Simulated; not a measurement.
# PbTe: element substitutions

The parent structure is PbTe in the rock salt structure (space group Fm-3m, No. 225; a = 6.535 Å).

Each row replaces one element on all its sites; cell and atoms are relaxed.

Computed with an electronic-structure code, r2SCAN, PAW, cutoff 500 eV, no SOC, earlier PAW set.

```
change   shortest interatomic distance  band gap
-------  -----------------------------  --------
base                           3.268 Å   1.10 eV
Te → Se                        3.089 Å   0.67 eV
Te → Ru                        2.729 Å      zero
Te → Cd                        3.068 Å      zero
```

PbTe and PbSe were run on a Γ-centred 9×9×9 k-mesh, which misses the L point, where both have their band edges. Gaps read on this mesh are upper bounds to the gap at this level, not converged values. Leaving out spin-orbit coupling also changes the band edges of these lead compounds. Stability against distortions was not tested. As relaxed here, RuPb and CdPb are hypothetical phases, not in the database extracts checked. All final runs are without spin polarisation.
